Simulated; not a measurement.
## Bi2Te3 with two functionals, Sb on a Te site

Take a 15-atom supercell of Bi2Te3 in the Bi2Te3 type structure (space group R-3m, No. 166; a = 4.3871 Å, c = 30.2858 Å (hexagonal axes)) at its relaxed geometry as the base.

(Cell as relaxed with PBE-D3(BJ).)

Levels (PAW): PBE-D3(BJ) (420 eV, spin-orbit coupling left out); r2SCAN+rVV10 (500 eV, scalar-relativistic without spin-orbit coupling).

Each level relaxes its own structure.

Perturbation: a neutral Sb on the central Te site of a quintuple layer (the one with six Bi neighbours), atoms relaxed at fixed cell, starting from a slightly rattled geometry.

```csv
quantity,PBE-D3(BJ),r2SCAN+rVV10
pressure,-0.6 GPa,-0.6 GPa
largest displacement of a host atom from its site in the perfect cell,0.06 Å,0.07 Å
```

The two agree on the pressure. Neither level is exact; r2SCAN+rVV10 is the comparison here, not a measurement.

The cell is small, so the values are those of an ordered compound at a high defect concentration; dilute-limit values will differ. A case with no gap was solved on a k-mesh chosen for an insulator, which is coarse for it. Starting moments died away, wholly or in part, for Sb on a Te site; another magnetic solution may exist.
